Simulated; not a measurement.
Checking a run of the unnamed code on the (111) slab of Ni3Fe (cut from a parent of space group no. 221; 16 atoms in the cell). The aim is a self-consistent single point with DFT, LDA (PW92), plane waves, PAW files made with PBE.

The input file:

Unnamed-code input:
```yaml
crystal:
  lattice:
    - [5.12036500, 0.00000000, 0.00000000]
    - [2.56018300, 4.43436600, 0.00000000]
    - [0.00000000, 0.00000000, 22.14880000]
  atoms:
    - { symbol: Fe, position: [0.83333300, 0.83333300, 0.36119300], spin: 4.0 }
    - { symbol: Fe, position: [0.50000000, 0.50000000, 0.45373100], spin: 4.0 }
    - { symbol: Fe, position: [0.16666700, 0.16666700, 0.54626900], spin: 4.0 }
    - { symbol: Fe, position: [0.83333300, 0.83333300, 0.63880700], spin: 4.0 }
    - { symbol: Ni, position: [0.33333300, 0.33333300, 0.36119300], spin: 2.0 }
    - { symbol: Ni, position: [0.83333300, 0.33333300, 0.36119300], spin: 2.0 }
    - { symbol: Ni, position: [0.33333300, 0.83333300, 0.36119300], spin: 2.0 }
    - { symbol: Ni, position: [0.00000000, 0.00000000, 0.45373100], spin: 2.0 }
    - { symbol: Ni, position: [0.50000000, 0.00000000, 0.45373100], spin: 2.0 }
    - { symbol: Ni, position: [1.00000000, 0.50000000, 0.45373100], spin: 2.0 }
    - { symbol: Ni, position: [0.66666700, 0.66666700, 0.54626900], spin: 2.0 }
    - { symbol: Ni, position: [0.16666700, 0.66666700, 0.54626900], spin: 2.0 }
    - { symbol: Ni, position: [0.66666700, 0.16666700, 0.54626900], spin: 2.0 }
    - { symbol: Ni, position: [0.33333300, 0.33333300, 0.63880700], spin: 2.0 }
    - { symbol: Ni, position: [0.83333300, 0.33333300, 0.63880700], spin: 2.0 }
    - { symbol: Ni, position: [0.33333300, 0.83333300, 0.63880700], spin: 2.0 }
basis:
  ecutwfc: 170.0
kpoints:
  mp_grid: { grid: [7, 7, 1] }
hamiltonian:
  xc: lda
  pseudopotentials: { paw: { folder: ./paw }, kind: paw }
magnetization:
  spin_polarized: true
scf:
  occupations: { method: cold, width: 0.1 }
output:
  forces: true
  eigenvalues: true
  stress: true
```

Output (repeated stretches shortened):

```
   [... lines left out ...]
Pseudopotential: Fe, paw, valence charge 16
Pseudopotential: Ni, paw, valence charge 18
Crystal: 16 atoms, lattice volume = 502.901 Å³
Basis set: ecut = 170 eV, 2579 PW (Γ)
Bands: 192, of which v1, the nominal top of the filled ones, is band 140 counted from 1 (139 counted from 0)
Symmetry: 12 space group operations
Space group: P-3m1 (ITA 164), of the structure as read, at distance tolerance 8.0e-5 Å
Magnetic group: BNS 164.85 (UNI 1315), of the structure as read, at distance tolerance 8.0e-5 Å
k-points: 8 of 49
PAW frozen core: Fe, regenerated for the run's functional, and the local potential with it
PAW frozen core: Ni, regenerated for the run's functional, and the local potential with it
Initial density: superposition of atomic densities (neutral atoms: chi_scale 0, normalization atom)
Starting moments: Σ|m| = 40 μB on 16 of 16 sites
Initial wavefunctions: pseudopotential atomic-orbital guess
Eigensolver: davidson
Functional: x = slater, c = lda
SCF iter   1: F=—  HF=-86475.203455 eV  |F-HF|=—  |Δ(HF+E_count)|=         —  Δρ=3.10e-1 (↑3.10e-1 ↓1.37e-1)  dr2=4.22e2  dr2_m=5.58e1  M=18.234 μB ∫|m|=19.258 μB  β_m=0.30  ethr=3.10e-3  ⟨swp⟩=9.8  Hψ=15463  notcnv=0  defer=201
Mixer restart at iter 1: flushing history
all-band conjugate gradients solve this SCF's bands
preconditioner: auto → LDOS
   [... lines left out ...]
SCF iter  32: F=-86258.745320 eV  HF=-86258.745320 eV  |F-HF|=8.44e-10  |Δ(HF+E_count)|=  3.93e-10  S|Δr|=    0.00e0  Δρ=2.88e-7 (↑7.90e-8 ↓2.88e-7)  dr2=8.61e-10  dr2_m=9.69e-11  M=11.644 μB ∫|m|=12.167 μB  β_m=1.00  ethr=1.19e-12  ⟨swp⟩=1.2  [...]
SCF iter  33: F=-86258.745320 eV  HF=-86258.745320 eV  |F-HF|=4.22e-10  |Δ(HF+E_count)|=    0.00e0  S|Δr|=    0.00e0  Δρ=1.37e-7 (↑4.69e-8 ↓1.37e-7)  dr2=1.81e-10  dr2_m=2.67e-11  M=11.644 μB ∫|m|=12.167 μB  ethr=1.00e-12  ⟨swp⟩=1.1  Hψ=5921  notcnv=0
SCF 1 converged in 33 iterations: F = -86258.745320 eV  dr2 = 1.81e-10
Stability not checked (fill_not_monotonic)
an eigenvalue changed by more than its tolerance at an iteration that met the thresholds in force, so the SCF went on 6 times, its first undamped step at …
Magnetization: 11.6437 μB (145.8219 up, 134.1781 down)
Absolute magnetization: 12.1706 μB (∫|ρ↑−ρ↓|, with the PAW one-centre terms)
Spin contamination: 0.5613 ħ² per cell (⟨S²⟩ above its minimum at these occupations)
   [... lines left out ...]
Free energy (F): -86258.745320 eV
Fermi energy:    1.695304 eV
   [... lines left out ...]
  atom  16  Ni     0.00000005     0.88020240    -4.09878436
--- Stress (GPa, compression-positive) ---
      -42.678480       0.000000      -0.000000
        0.000000     -42.678480       0.000000
       -0.000000       0.000000     -40.980594
  P = ⅓ Tr σ = -42.1125 GPa (-421.125 kbar)
  The stress holds the Pulay correction. Without it, at fixed plane waves, as pw.x and ABINIT print it: P = -885.2604 GPa
```

Problem. Is this run sound? If not, what is wrong?

Solution. The run is not sound. The fault is a basis or grid far too coarse for these potentials. Far below the cutoff that the potentials were made for, the basis cannot represent the orbitals near the nuclei, and energies, forces and above all the stress go wrong. To fix it, restore the cutoff that the potentials need and check convergence. The run converged in 33 iterations without an error; against the sound input the free energy goes up by 43.3 eV/atom, the largest force goes from 0.975 to 6.058 eV/Å and the size of the net moment goes from 1.23 to 0.73 μB/atom.

An input that runs soundly differs in these lines (not the only fix; some lines may just follow from the change or write a value another way):
```diff
-basis:
-  ecutwfc: 170.0
```

With that input, the run converged in 28 iterations: free energy E − TS (on the zero of these files) -86952.1590 eV; Fermi level (on the code's own zero) 2.86 eV; pressure averaged over the cell with its vacuum -9.64 GPa; largest force (vector length) 0.975 eV/Å; size of the cell's spin moment 19.62 μB (DFT, LDA (PW92), plane waves, PAW files made with PBE).

On the sound input: the starting cell has typed, rounded lattice constants, without a prior relaxation at this level. The slab is cut from that crystal, and its faces are unrelaxed. Its lattice was rescaled in the plane by a random factor within 2.5 % of one. The magnetic order is the one reached from the typed start; others were not searched systematically.

These are the values that this program gave, and no reference: magnetic slabs can end in a higher state.
